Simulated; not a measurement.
The reference is Ni in the hcp (Mg type) structure (space group P6_3/mmc, No. 194; a = 2.4500 Å, c = 4.0145 Å; ferromagnetic; relaxed with 0.1 eV smearing). Axes: x lies along a and z along c of the hexagonal cell.

Method: PBEsol, no SOC, earlier PAW set.

For the base:

- Largest site moment: 0.65 μB

Perturbation: uniaxial strain ε_xx = −2.06 %, all other strain components held at zero; the atoms relax in the strained cell.

What does the calculation give for the largest internal atomic displacement and largest site moment after the change?

The largest internal atomic displacement comes out as 0.011 Å; the largest site moment stays essentially unchanged (0.65 μB against 0.64 μB).

The magnetic state is the one reached from the starting moments; the real material's order can differ, and small cells can't hold many antiferromagnetic ones. Whether these cells are dynamically stable was not tested. This is not the structure that Ni has at room temperature and ambient pressure.
